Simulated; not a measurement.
```
CELL_PARAMETERS angstrom
      4.07074     0.00000     0.00000
      0.00000     4.07074     0.00000
      0.00000     0.00000    34.43566
ATOMIC_POSITIONS crystal
  Sr 0.00000 0.00000 0.01434
  O  0.50000 0.50000 0.00445
  Hf 0.50000 0.50000 0.06942
  O  0.50000 0.00000 0.06348
  O  0.00000 0.50000 0.06348
  Sr 0.00000 0.00000 0.13640
  O  0.50000 0.50000 0.12806
  Hf 0.50000 0.50000 0.19297
  O  0.50000 0.00000 0.18660
  O  0.00000 0.50000 0.18660
  Sr 0.00000 0.00000 0.25968
  O  0.50000 0.50000 0.25149
  Hf 0.50000 0.50000 0.31638
  O  0.50000 0.00000 0.30997
  O  0.00000 0.50000 0.30997
  Sr 0.00000 0.00000 0.38322
  O  0.50000 0.50000 0.37490
  Hf 0.50000 0.50000 0.43986
  O  0.50000 0.00000 0.43356
  O  0.00000 0.50000 0.43356
  La 0.00000 0.00000 0.51334
  O  0.50000 0.50000 0.49818
  Sc 0.50000 0.50000 0.56633
  O  0.50000 0.00000 0.55426
  O  0.00000 0.50000 0.55426
  La 0.00000 0.00000 0.64079
  O  0.50000 0.50000 0.62397
  Sc 0.50000 0.50000 0.69306
  O  0.50000 0.00000 0.68137
  O  0.00000 0.50000 0.68137
  La 0.00000 0.00000 0.76757
  O  0.50000 0.50000 0.75072
  Sc 0.50000 0.50000 0.81984
  O  0.50000 0.00000 0.80816
  O  0.00000 0.50000 0.80816
  La 0.00000 0.00000 0.89422
  O  0.50000 0.50000 0.87749
  Sc 0.50000 0.50000 0.94673
  O  0.50000 0.00000 0.93490
  O  0.00000 0.50000 0.93490
```

Calculation: PBE (plane waves to 420 eV, PAW). Spin–orbit coupling is left out. Its k-point mesh 9×9×1, Fermi–Dirac width 0.05 eV.

Problem. This cell holds two materials in layers. Name them, and give its main results.

Solution. A (001) superlattice of 4 unit cells of SrHfO3 and 4 of LaScO3 (both in the cubic perovskite type), in-plane lattice that of LaScO3; the cell holds Sr4O24Hf4La4Sc4 (SrHfO3 and LaScO3 held in this type, which need not be the stable form; untilted, as the cell's symmetry holds it, where a distortion can lie lower; ending in P4mm with a mean c/a of 1.06, so no longer cubic).
- strain of bulk SrHfO3 held on this lattice, in plane and along the normal = -1.92 %, then +0.89 %
- band offsets = not given, since the middle of a layer isn't like its bulk (the averaged potential bends, or planes rumple or pair)
